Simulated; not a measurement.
Results of HSE06 (PAW) for SiO2 (within 0.1 Å of C222₁, No. 20, 12 atoms in the cell; start mp-972808; a measured phase of this formula has another space group).

Run with plane-wave cutoff 500 eV, 6×4×6 k mesh (along the axes of the cell as run), gaussian smearing 0.02 eV, scalar-relativistic PAW data made under PBE.

Cell (relaxed with r²SCAN):

```xyz
12
Lattice="4.9350 0.0000 -0.0474 0.0000 8.2158 0.0000 -2.4224 0.0000 4.4318" Properties=species:S:1:pos:R:3 pbc="T T T"
Si     2.0399     7.7064     1.4291
Si     0.4727     3.5985     2.9554
Si     2.9245     4.6312     1.4131
Si    -0.4119     0.5233     2.9713
O      0.8272     7.8269     2.4845
O      1.6854     3.7190     1.9000
O      2.4805     6.1688     1.3362
O      0.0321     2.0609     3.0482
O     -0.7768     4.5077     2.4904
O      3.2894     0.3998     1.8940
O      0.9837     4.1181     4.3939
O      1.5289     0.0102    -0.0094
```

Give the computed band gap.


* **band gap**: 7.48 eV (on the SCF k mesh)

Note: cell and atoms aren't relaxed at this level (largest force component 0.06 eV/Å).

The computed numbers hold no vibrational or temperature effects.

The result took roughly 21 core-minutes.

A start named mp-… is a Materials Project structure, which need not be a measured phase.

The program is a first-principles code.
